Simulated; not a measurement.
Subject: the energy of one form of ScGa3N4 over another. The value is E(A) − E(B), in meV per atom.

A: ScGa3N4 (C2), 32 atoms in the cell; this is a structure built by hand that this text hasn't matched to a measured one, k-point mesh 6×6×4 on the run's own vectors.
```
CELL_PARAMETERS angstrom
      5.84625    -3.35812    -0.03259
     -5.84625    -3.35812     0.03259
      0.04722     0.00000   -10.43159
ATOMIC_POSITIONS crystal
  Ga 0.32747 0.15439 0.15290
  Ga 0.67331 0.32766 0.34563
  N  0.33244 0.16053 0.34993
  N  0.66520 0.31812 0.65548
  Ga 0.33333 0.15916 0.65825
  Sc 0.66495 0.33284 0.86717
  N  0.31338 0.15611 0.85586
  N  0.67385 0.33029 0.13708
  Ga 0.83890 0.15359 0.09247
  Ga 0.15916 0.33333 0.34175
  N  0.84525 0.18779 0.40428
  N  0.16053 0.33244 0.65007
  Ga 0.83501 0.17672 0.59298
  Ga 0.15439 0.32747 0.84710
  N  0.83757 0.15445 0.90412
  N  0.15611 0.31338 0.14414
  Ga 0.84357 0.67375 0.16000
  Ga 0.17672 0.83501 0.40702
  N  0.84431 0.65927 0.36866
  N  0.18779 0.84525 0.59572
  Sc 0.83585 0.66594 0.63347
  Ga 0.15359 0.83890 0.90753
  N  0.84208 0.68291 0.84364
  N  0.15445 0.83757 0.09588
  Sc 0.33284 0.66495 0.13283
  Sc 0.66594 0.83585 0.36653
  N  0.31812 0.66520 0.34452
  N  0.65927 0.84431 0.63134
  Ga 0.32766 0.67331 0.65437
  Ga 0.67375 0.84357 0.84000
  N  0.33029 0.67385 0.86292
  N  0.68291 0.84208 0.15636
```

B: ScGa3N4 (P1), 32 atoms in the cell; this is a structure built by hand that this text hasn't matched to a measured one, k-point mesh 6×6×4 on the run's own vectors.
```
CELL_PARAMETERS angstrom
      6.58194     0.00196     0.00198
     -3.28927     5.70588     0.00136
      0.00295     0.00404    10.61563
ATOMIC_POSITIONS crystal
  Sc 0.17193 0.33752 0.00407
  Ga 0.33366 0.16562 0.25605
  N  0.16767 0.33359 0.20184
  N  0.33312 0.16494 0.44368
  Ga 0.16652 0.33592 0.49655
  Sc 0.33720 0.17078 0.74207
  N  0.17002 0.34542 0.68249
  N  0.34488 0.17304 0.93873
  Sc 0.16795 0.83356 0.99929
  Ga 0.33443 0.66789 0.25470
  N  0.16740 0.83361 0.19785
  N  0.33423 0.66787 0.44002
  Ga 0.16303 0.82807 0.49907
  Ga 0.33516 0.66646 0.74495
  N  0.15843 0.81989 0.68618
  N  0.34618 0.67360 0.93174
  Ga 0.66593 0.33361 0.00276
  Ga 0.83164 0.16474 0.25206
  N  0.66624 0.33366 0.19205
  N  0.83082 0.16374 0.44002
  Ga 0.66942 0.33706 0.49639
  Sc 0.83082 0.16662 0.74612
  N  0.67561 0.34737 0.67994
  N  0.82536 0.16341 0.94439
  Ga 0.66555 0.83256 0.99962
  Ga 0.83281 0.66689 0.25130
  N  0.66539 0.83185 0.18941
  N  0.83272 0.66698 0.43713
  Ga 0.66488 0.82902 0.49848
  Ga 0.82912 0.66376 0.74687
  N  0.66124 0.82109 0.68337
  N  0.82062 0.65986 0.93552
```

All numbers come from an electronic-structure code, plane waves with PAW, the program's default PAW set, cutoff 420 eV, 500 eV for r2SCAN. The structures are at rest with PBE; other levels are single points on them. HSE06 runs on coarser k-point meshes, mended by the PBE difference between the two meshes. Neutral cells; Fermi-Dirac smearing of at most 0.05 eV in the solids, energies taken to zero width. The lattices are those relaxed with PBE, so at other levels the solids can be strained, which adds to the spread. B was relaxed from a start prepared with the learned potential CHGNet, A straight from its hand-built start, both on a coarser mesh till forces fell under 0.03 eV/Å. A dispersion term (D3(BJ), or D4 for r2SCAN) was computed beside these levels and is taken off wherever the name lacks it. The PAW files were made for PBE and serve at the other functionals too. Space groups of crystals are read within 0.01 Å. No zero-point or thermal terms. Cells are local rest points, mostly with their start's symmetry. No phonons were computed, so the higher form may be unstable once its symmetry is let go.

Problem. What value does r2SCAN give?

Solution. 88 meV/atom for A less B, so ScGa3N4 (P1) (B) lies lower.

Problem. What do the other levels give, and how wide is the spread?

Solution. 
```tsv
Level	value (meV/atom)	less r2SCAN
HSE06	85	-3
```

The levels shown span only 3 meV/atom, too little to tell them apart.
